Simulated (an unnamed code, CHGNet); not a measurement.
**Ladder of methods for the enthalpy of formation of CsCl-type TiCo**

Reference value: -0.428 ± 0.009 eV/atom (measured, 298 K, copied from a table, unchecked, no zero-point or thermal correction; as tabulated in Wang et al. (2021), doi:10.1038/s41598-021-94550-5).

```
level (code)           value (eV/atom)  difference (eV/atom)
---------------------  ---------------  --------------------
CHGNet-r²SCAN                   -0.409                +0.019
LDA (unnamed code)                    -0.450                -0.022
PBE (unnamed code)                    -0.381                +0.047
revPBE (unnamed code)                 -0.358                +0.070
PBE-D3(BJ) (unnamed code)             -0.418                +0.010
rVV10 (unnamed code)                  -0.395                +0.033
r²SCAN (unnamed code)                 -0.271                +0.157
r²SCAN-D4 (unnamed code)              -0.268                +0.160
r²SCAN+rVV10 (unnamed code)           -0.273                +0.155
PBE0 (unnamed code)                   -0.035                +0.393
r²SCAN0 (unnamed code)                 0.173                +0.601
r²SCANh (unnamed code)                -0.157                +0.271
```

Once the reference is moved by up to 0.100 eV/atom (a margin picked here for doubts on the reference and the settings, and for temperature and zero-point motion) and values within 0.010 eV/atom count as equal, the nearest can be PBE-D3(BJ) (+0.010 eV/atom), CHGNet-r²SCAN (+0.019 eV/atom), LDA (-0.022 eV/atom), rVV10 (+0.033 eV/atom), PBE (+0.047 eV/atom) or revPBE (+0.070 eV/atom). Of all the levels in the table, r²SCAN0 (+0.601 eV/atom) misses by most.

The measured value isn't corrected to a static lattice, so vibrations enter the comparison.  revPBE, r²SCAN-D4, r²SCAN+rVV10, PBE0, r²SCAN0, r²SCANh: TiCo was run without spin polarisation, so a magnetic state can have been missed. Each level is taken at its own relaxed cell. Cutoffs and k meshes differ between the levels. The unnamed code's density-functional and Hartree–Fock values are scalar-relativistic unless marked +SOC, with PAW data made under PBE.

Machine-learned potentials (CHGNet-r²SCAN) are trained on DFT data: a solid inside that data is no test of them.

Differences are worked out from the printed values.

The unnamed code is an electronic-structure program.
